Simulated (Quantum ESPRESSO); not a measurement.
# Convergence study of the SCF threshold for I (Cm, 4 atoms in the cell)

```yaml
crystal:
  lattice:
    - [2.40218, -3.64590, 0.00000]
    - [2.40218, 3.64590, 0.00000]
    - [0.00000, 0.00000, 9.81937]
  atoms:
    - { symbol: I, position: [0.84600, 0.84600, 0.88809] }
    - { symbol: I, position: [0.65400, 0.65400, 0.38300] }
    - { symbol: I, position: [0.34600, 0.34600, 0.61700] }
    - { symbol: I, position: [0.15400, 0.15400, 0.11700] }
```

Method of the run: PBE, PSlibrary ultrasoft (PBE) pseudopotentials (plane waves; Quantum ESPRESSO).

Base settings: ecutwfc = 40 Ry; ecutrho = 240 Ry; occupations = smearing; smearing = fermi-dirac; degauss = 0.00147 Ry; potentials = {I: I.pbe-n-rrkjus_psl.1.0.0.UPF}; K_POINTS = automatic 3 3 1 0 0 0; conv_thr = 1e-08 Ry; mixing_beta = 0.7.

The mesh stays at the base's, so the ladder's end is converged at best in this setting alone.

Only quantities that move along the ladder and can be compared are tabulated; the gap is left out on so coarse a mesh.

The count of work is k-points × plane waves × bands × iterations; it is no time. 

The starting cell has typed, rounded lattice constants, without a prior relaxation at this level. Its lattice was rescaled by up to half a per cent. One atom was moved a little off its site on purpose.

Steps (conv_thr): 0.0073 Ry; 0.00073 Ry; 7.3e-05 Ry; 7.3e-06 Ry; 7.3e-07 Ry; 7.3e-08 Ry; 1e-08 Ry; 7.3e-09 Ry; 7.3e-10 Ry; 7.3e-12 Ry; 7.3e-14 Ry.

Q: What is the coarsest conv_thr that holds the pressure within 0.2 GPa of the last step, with all finer ones?

A: 0.00073 Ry, at 0.29 of the last step's count of work; the step before is off by 0.23 GPa.

Q: What is the coarsest conv_thr that holds the forces within 0.005 eV/Å of the last step, with all finer ones?

A: 7.3e-08 Ry; the step before is off by 0.008 eV/Å.

Q: What is the coarsest conv_thr that holds the free energy within 2 meV/atom of the last step, with all finer ones?

A: 0.00073 Ry, at 0.29 of the last step's count of work; the step before is off by 6.1 meV/atom.

| conv_thr | free energy less the last step's (meV/atom) | pressure (GPa) | largest difference of a force vector from the last step's (eV/Å) | count of work / last |
|---|---|---|---|---|
| 0.0073 Ry | 6.12 | 1.00 | 0.088 | 0.14 |
| 0.00073 Ry | 0.93 | 0.70 | 0.062 | 0.29 |
| 7.3e-05 Ry | 0.08 | 0.78 | 0.016 | 0.43 |
| 7.3e-06 Ry | 0.00 | 0.77 | 0.008 | 0.50 |
| 7.3e-07 Ry | 0.00 | 0.77 | 0.008 | 0.50 |
| 7.3e-08 Ry | 0.00 | 0.77 | 0.001 | 0.57 |
| 1e-08 Ry | 0.00 | 0.77 | 0.000 | 0.64 |
| 7.3e-09 Ry | 0.00 | 0.77 | 0.000 | 0.64 |
| 7.3e-10 Ry | 0.00 | 0.77 | 0.000 | 0.71 |
| 7.3e-12 Ry | 0.00 | 0.77 | 0.000 | 0.86 |
| 7.3e-14 Ry | 0.00 | 0.77 | 0.000 | 1.0 |
